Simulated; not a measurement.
A stack in vacuum: Pb-slab (1×1, four close-packed atomic layers in fcc stacking) on a single GaS sheet (1×1), started at antiparallel, no shift (facing atoms over hollows or bridges; layers strained to one cell); the local minimum reached from a spacing of 2.9 Å, and another start can end elsewhere.

Computed with PBE+D3(BJ) (plane waves to 420 eV, PAW). Spin–orbit coupling is left out; it is strong in Pb and changes the slab's bands, but matters little for the band edges of GaS, which come from lighter elements. Its k-point mesh 15×15×1, Fermi–Dirac width 0.05 eV. A dipole correction is on.

Task: Predict its spacing, binding and band alignment.

Result: 
| Item | Value |
|---|---|
| gap between facing atomic planes | 3.25 Å |
| step of the vacuum level across the stack (top less bottom) | -0.22 eV |
| in-plane strain of Pb-slab against the same thin slab relaxed alone | +3.5 % |
| interaction energy of the frozen layers | -21.8 meV/Å² |
| interaction energy without the D3 term at this geometry | +2.7 meV/Å² |
| work functions of the lower and upper faces | 4.14 and 3.92 eV |
| electron and hole barriers of GaS, by shifting the isolated sheet's edges rigidly with the potential inside it | 0.40 and 2.15 eV |
| work function of the free Pb-slab face | 3.87 eV |
| electron barrier by the Schottky–Mott rule, from the layers frozen as in the stack | 0.12 eV |
